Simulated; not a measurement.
Band offsets of InAs less AlAs at a (110) junction, both in the zinc blende type on the lattice of InP, plain interfaces, from a 9/11 superlattice relaxed at PBE. Every level ran on that geometry; hybrids on coarser meshes.

Levels used, each named beside its values: PBE (plane waves to 420 eV, PAW); HSE06 (plane waves to 420 eV, PAW); HSE06 with spin-orbit coupling (plane waves to 420 eV, PAW). Geometries and values that name no level are of the first. Values not marked SOC have no spin–orbit coupling; PBE gaps are too small against experiment. Its k-point mesh 7×5×1, Fermi–Dirac width 0.01 eV. HSE06 ran on meshes of its own (5×4×5, 4×3×1, 4×3×4); its edges and gaps are taken over the mesh and over extra points off it, mostly where PBE has its edges.

```
level      valence offset (eV)  conduction offset (eV)  alignment
---------  -------------------  ----------------------  ---------
HSE06                    +0.55                   -1.01     type I
HSE06+SOC                +0.60                   -0.98     type I
```

Why is there no PBE row?

PBE closes the gap, or all but closes it, in a layer or in the superlattice, so band counts don't tell its edges and its line-up can't be trusted.
